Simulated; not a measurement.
GaN (Imm2): band-edge transport data

Consider the following.

```yaml
crystal:
  lattice:
    - [0.01525, 2.26711, 2.22916]
    - [2.26711, 0.01525, 2.22916]
    - [2.28236, 2.28236, 0.00000]
  atoms:
    - { symbol: Ga, position: [0.00100, 0.00100, 0.99900] }
    - { symbol: N, position: [0.24900, 0.24900, 0.25100] }
```

Computed with r2SCAN with spin-orbit coupling, rigid bands (plane waves, PAW). Condition of this run: uniaxial stress along [110] of -4 GPa (compression positive) (the target of the relaxation). Cell: cell and atoms relaxed with PBEsol, then loaded as said.

```json
{
 "band_gap": "2.07 eV",
 "electron conductivity mass (300 K, dilute)": "0.179 mₑ",
 "hole conductivity mass (300 K, dilute)": "0.86 (x), 0.86 (y), 0.89 (z) mₑ (Cartesian axes, not the principal ones)",
 "effective density of states N_c (300 K)": "1.9e18 cm⁻³",
 "effective density of states N_v (300 K)": "4.0e19 cm⁻³",
 "density_of_states_mass_electrons": "0.179 mₑ",
 "density_of_states_mass_holes": "1.37 mₑ",
 "Seebeck coefficient, n-type 1e19 cm⁻³, 300 K": "-104 μV/K",
 "best n-type power factor at 300 K for τ = 10 fs (best of x, y and z; densities from 1e16 to 1e21 cm⁻³ tried, whether or not they can be reached)": "1.64 μW/(cm·K²) at 1e19 cm⁻³",
 "Seebeck coefficient, p-type 1e19 cm⁻³, 300 K": "392 μV/K",
 "best p-type power factor at 300 K for τ = 10 fs (best of x, y and z; densities from 1e16 to 1e21 cm⁻³ tried, whether or not they can be reached)": "18.4 μW/(cm·K²) at 3e20 cm⁻³"
}
```

Rigid bands; masses and Seebeck coefficients take one relaxation time τ for all states and one kind of carrier; polarons and phonon drag are left out. The stress axis [110] lies midway between x and y, so the x and y values hide the in-plane anisotropy: holes are heavier along [110] than along [1-10].

GaN (Imm2) is not the form stable at room temperature and pressure; it is zinc blende GaN, whose symmetry the tension along [110] lowers to Imm2.
